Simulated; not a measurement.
Input and output of a relaxation of the atoms for a (111) slab of TiPbO3 (cut from a parent of space group no. 99; 15 atoms in the cell).

Method of the run: PBE, PAW files (plane waves).

The change in words: atoms moved at random; relax: default → atoms; relax.f_tol: default → 0.1 eV/Å. Reference geometry:
```
PbTiO3
1.0
    5.42342     0.00000     0.00000
    2.71171     5.03013     0.00000
    0.00000     0.00000    22.63620
Ti Pb O
3 3 9
Cartesian
  3.88224   2.34073   9.06041
  1.17052   0.87887  11.37091
  6.59394   4.44713  13.68141
  1.17052   0.70319   8.00000
  6.59394   4.27145  10.31049
  3.88223   2.80958  12.62099
  2.52638   1.29454  10.01149
  5.23809   1.29454  10.01149
  3.88223   3.81539  10.01521
  7.94980   4.86280  12.32199
  5.23809   4.86280  12.32199
  6.59394   2.35353  12.32571
  5.23809   3.40094  14.63249
  2.52638   3.40094  14.63249
  3.88223   0.89166  14.63620
```

Reference input (self-consistent single point, DFT, PBE, plane waves, PAW files): kpoints.mp_grid.grid = 4 4 1; hamiltonian.xc = pbe; hamiltonian.pseudopotentials = {kind: paw} (the program's default PAW files); scf.occupations.method = cold; scf.occupations.width = 0.136 eV. This run's input differs from it in these lines:

Input:
```diff
@@ -7,17 +7,17 @@
   atoms:
-    - { symbol: Ti, position_ang: [3.88223669, 2.34073392, 9.06041068] }
-    - { symbol: Ti, position_ang: [1.17052262, 0.87886864, 11.37091025] }
-    - { symbol: Ti, position_ang: [6.59393997, 4.44712937, 13.68140982] }
-    - { symbol: Pb, position_ang: [1.17052260, 0.70318646, 7.99999526] }
-    - { symbol: Pb, position_ang: [6.59393996, 4.27144719, 10.31049483] }
-    - { symbol: Pb, position_ang: [3.88223131, 2.80958191, 12.62099440] }
-    - { symbol: O, position_ang: [2.52637962, 1.29454317, 10.01149326] }
-    - { symbol: O, position_ang: [5.23808812, 1.29454317, 10.01149326] }
-    - { symbol: O, position_ang: [3.88223412, 3.81539081, 10.01520560] }
-    - { symbol: O, position_ang: [7.94979698, 4.86280389, 12.32199283] }
-    - { symbol: O, position_ang: [5.23808848, 4.86280389, 12.32199283] }
-    - { symbol: O, position_ang: [6.59394248, 2.35352553, 12.32570517] }
-    - { symbol: O, position_ang: [5.23808833, 3.40093861, 14.63249240] }
-    - { symbol: O, position_ang: [2.52637983, 3.40093861, 14.63249240] }
-    - { symbol: O, position_ang: [3.88223383, 0.89166026, 14.63620474] }
+    - { symbol: Ti, position_ang: [3.87202168, 2.32189610, 9.05821497] }
+    - { symbol: Ti, position_ang: [1.13678625, 0.84523219, 11.35449901] }
+    - { symbol: Ti, position_ang: [6.55614147, 4.41111869, 13.68618606] }
+    - { symbol: Pb, position_ang: [1.21177854, 0.70248225, 7.98532700] }
+    - { symbol: Pb, position_ang: [6.58883652, 4.27665840, 10.31973040] }
+    - { symbol: Pb, position_ang: [3.87215461, 2.84357550, 12.61848178] }
+    - { symbol: O, position_ang: [2.55096397, 1.25631421, 10.01140272] }
+    - { symbol: O, position_ang: [5.20419448, 1.29992037, 10.01432279] }
+    - { symbol: O, position_ang: [3.90832347, 3.80374607, 10.04633038] }
+    - { symbol: O, position_ang: [7.91093819, 4.86213991, 12.32131375] }
+    - { symbol: O, position_ang: [5.26951718, 4.90916153, 12.31970658] }
+    - { symbol: O, position_ang: [6.62895877, 2.33469777, 12.30761885] }
+    - { symbol: O, position_ang: [5.26047892, 3.45775388, 14.64041507] }
+    - { symbol: O, position_ang: [2.50922285, 3.41098377, 14.64464804] }
+    - { symbol: O, position_ang: [3.88831348, 0.89241477, 14.62511300] }
 kpoints:
@@ -29,2 +29,4 @@
   occupations: { method: cold, width: 0.136 eV }
+relax:
+  f_tol: 0.1
 output:
```

The program printed (abridged):

```
   [... SCF lines of the steps left out ...]
relax step   1: F+E_penalty+E_count = -48332.46063602 eV  Δ(F+E_penalty+E_count) = +0.000e0 eV  max|allowed force component| = 4.112e0 eV/Å  Δτ_max = 0.0000 Å  (17 SCF iters, dr2 threshold 1.00e-4 eV, accepted)
relax step   2: F+E_penalty+E_count = -48334.23417733 eV  Δ(F+E_penalty+E_count) = -1.774e0 eV  max|allowed force component| = 3.058e0 eV/Å  Δτ_max = 0.1950 Å  (8 SCF iters, dr2 threshold 1.00e-4 eV, accepted)
   [... lines left out ...]
relax step  13: F+E_penalty+E_count = -48337.53886493 eV  Δ(F+E_penalty+E_count) = -1.164e-1 eV  max|allowed force component| = 5.850e-1 eV/Å  Δτ_max = 0.1953 Å  (11 SCF iters, dr2 threshold 6.58e-5 eV, accepted)
relax step  14: F+E_penalty+E_count = -48337.60592777 eV  Δ(F+E_penalty+E_count) = -6.706e-2 eV  max|allowed force component| = 6.113e-1 eV/Å  Δτ_max = 0.1751 Å  (11 SCF iters, dr2 threshold 1.00e-4 eV, accepted)
relax step  15: F+E_penalty+E_count = -48337.67589814 eV  Δ(F+E_penalty+E_count) = -6.997e-2 eV  max|allowed force component| = 3.895e-1 eV/Å  Δτ_max = 0.2000 Å  (8 SCF iters, dr2 threshold 1.00e-4 eV, accepted)
density extrapolation: transplant  |δρ|_rms = 3.473e-2 e/Å³  SAD shift = 1.876e-1 e/Å³
Crystal: 15 atoms, lattice volume = 617.526 Å³
iter 1 solved again at ethr=6.11e-4 eV; its pass at ethr=3.10e-3 eV (dr2=8.07e-1 eV) is discarded
SCF iter   1: F=—  HF=-48337.803473 eV  |F-HF|=—  |Δ(HF+E_count)|=         —  Δρ=1.15e-2  dr2=8.09e-1  ethr=6.11e-4  ⟨swp⟩=1.3  Hψ=3299  notcnv=0  defer=65
   [... lines left out ...]
preconditioner: auto → LDOS
Free energy (F): -48337.675898 eV
Fermi energy:    -0.150311 eV
   [... lines left out ...]
Error: did not converge after 100 iterations: dr2 = 2.02e-3 (threshold 6.16e-5), under the density mixer `msr1`, which `scf.mixing.algorithm: auto` chose by the deck's other keys (type `scf.mixing.algorithm: msr1` to keep it); raise `scf.max_iter`, which need not help a stalled SCF, or adjust the mixing (`scf.mixing`) or, under a smearing, its width (`scf.occupations.width`, in either direction: another width is another result); this run sums exchange and correlation on more points than the dense box has (`basis.xc_grid`), where a deck that converges on the dense box may not converge: try another level (where the key is left out runs that use forces, runs that use the stress, [...]
```

The relaxation ended unconverged. 

The starting cell comes from a database of computed structures (which also holds hypothetical and non-ambient phases and stackings), without a prior relaxation at this level. The slab is cut from that crystal, and its faces start unrelaxed. Its lattice was rescaled in the plane by a random factor within 2.5 % of one. For this run, on top of that: atoms moved at random. Spin-orbit coupling is off. The two faces of this cut differ, and no dipole correction was used.

Cost on one core of a shared machine: roughly 8 min.
